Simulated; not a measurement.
Take SiO2 (space group P4_12_12, No. 92) as the base.

```
CELL_PARAMETERS angstrom
      5.02890     0.00000     0.00000
      0.00000     5.02890     0.00000
      0.00000     0.00000     7.01076
ATOMIC_POSITIONS crystal
  Si 0.29800 0.29800 0.00000
  Si 0.79800 0.20200 0.75000
  Si 0.20200 0.79800 0.25000
  Si 0.70200 0.70200 0.50000
  O  0.23961 0.10178 0.17827
  O  0.73961 0.39822 0.57173
  O  0.26039 0.60178 0.07173
  O  0.76039 0.89822 0.67827
  O  0.89822 0.76039 0.32173
  O  0.39822 0.73961 0.42827
  O  0.60178 0.26039 0.92827
  O  0.10178 0.23961 0.82173
```

Level of theory: PBEsol (PAW; 420 eV plane waves; no spin-orbit coupling), earlier PAW set.

Before the change:

```
Item                                          Result
-----------------------------  ---------------------
Valence-band top at Γ          0.00, -0.28, -0.28 eV
Band gap                                     5.57 eV
Smallest direct gap                          5.57 eV
Shortest interatomic distance                1.619 Å
```

Modification: every O is replaced by C; the structure is relaxed again.

Q: What does the calculation give for the valence-band top at Γ after the change?

A: The valence-band top at Γ (three highest levels, from the VBM) changes from 0.00, -0.28, -0.28 eV to 0.00, -1.86, -2.07 eV.

Q: What does the calculation give for the band gap after the change?

A: The band gap falls by 4.84 eV, from 5.57 eV to 0.73 eV.

Q: What happens to the smallest direct gap?

A: The smallest direct gap falls by 4.818 eV to 0.76 eV.

Q: Estimate the effect on the shortest interatomic distance.

A: The shortest interatomic distance drops by 0.263 Å (1.619 Å → 1.356 Å). The two are different bonds: Si–O before, and a C–C bond formed on relaxing after. The Si–C bonds are longer, at 1.83 to 1.84 Å.

Whether these cells are dynamically stable was not tested. As relaxed here, SiC2 is a hypothetical phase, not in the database extracts checked. SiC2 kept the space group P4_12_12 on relaxing, but its cell changed shape markedly and its carbon atoms paired up, so it has left the parent's structure type.
